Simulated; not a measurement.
## NbN under a change: x(V) = 0.25, 8 atoms, Pm-3m

Start from NbN in the rock salt structure (space group Fm-3m, No. 225; a = 4.380 Å).

The other end (x = 1) is VN in the rock salt structure (space group Fm-3m, No. 225): 8.45 Å³/atom, gap zero.

Now apply this change: V replaces 25.0 % of the Nb, ordered in a cell of 8 atoms (starting symmetry Pm-3m) and fully relaxed.

Computed with Kohn–Sham DFT with the PBEsol functional, run with PAW and 420 eV plane waves, spin-orbit coupling left out. Settings: 11×11×11 k-points, 0.05 eV Fermi–Dirac smearing, for the changed cell.

- Volume per atom = 10.10 Å³ (base 10.50 Å³)
- Density = 7.92 g/cm³ (base 8.45 g/cm³)
- Shortest interatomic distance = 2.162 Å (base 2.190 Å)
- Band gap = zero (base zero)
- Magnetic state = ferromagnetic (base not spin-polarised)
- Largest site moment = 0.80 μB (base 0.00 μB)
- Mixing energy = +0.03 eV/atom (to 0.01 eV only: unlike meshes or grids)
- Deviation of the volume from the linear (Vegard-type) interpolation = +1.1 %
- Mean first-shell distances = Nb–N 2.162 Å (end compound 2.190 Å), V–N 2.162 Å (end compound 2.037 Å); the two are equal by symmetry, since Pm-3m fixes every atom's site here and only the cell edge could relax

Other magnetic orders, which the real material may have, were not ruled out. These are small ordered cells, not random alloys; other orderings at the same x differ. Stability against distortions was not tested. Seeded moments were not kept for Nb → V. Spin-polarised in the final run: Nb3VN4; the other runs are not.
